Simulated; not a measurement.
The reference is C in the diamond structure (space group Fd-3m, No. 227; a = 3.5538 Å).

Modification: a hydrostatic pressure of 75 GPa.

Levels (PAW): PBEsol (420 eV, no SOC); r2SCAN (500 eV, scalar-relativistic without spin-orbit coupling); HSE06 (420 eV, without spin-orbit coupling).

At the geometry relaxed with PBEsol, these levels gave the following band gaps, in shuffled order: (a) 5.65 eV, (b) 4.70 eV, (c) 4.34 eV.

Task: Match each gap to its level.

Result: (a) HSE06; (b) r2SCAN; (c) PBEsol.

Single points use the geometry relaxed with PBEsol. HSE06 gaps are upper bounds (no full band path). Load acts through the strain it causes; cell and atoms are relaxed under it. No phonon test of stability was made. Competing high-pressure phases were not computed.
